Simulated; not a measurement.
Start from Sn in the diamond structure (space group Fd-3m, No. 227; a = 6.656 Å).

(Cell as relaxed with PBE.)

Levels (PAW, earlier PAW set): PBE (420 eV, no SOC); r2SCAN (500 eV, no spin-orbit coupling).

Each level relaxes its own structure.

```json
[
 {"quantity": "volume per atom", "PBE": "36.86 Å³", "r2SCAN": "35.43 Å³"},
 {"quantity": "lattice parameter a", "PBE": "6.656 Å", "r2SCAN": "6.569 Å"},
 {"quantity": "band gap", "PBE": "zero", "r2SCAN": "zero"}
]
```

PBE's volume per atom lies 1.43 Å³ above r2SCAN's (4.0 %); PBE's lattice parameter a lies 0.087 Å above r2SCAN's (1.3 %); the two agree on the band gap. Neither level is exact; r2SCAN is the comparison here, not a measurement.

Whether these cells are dynamically stable was not tested.
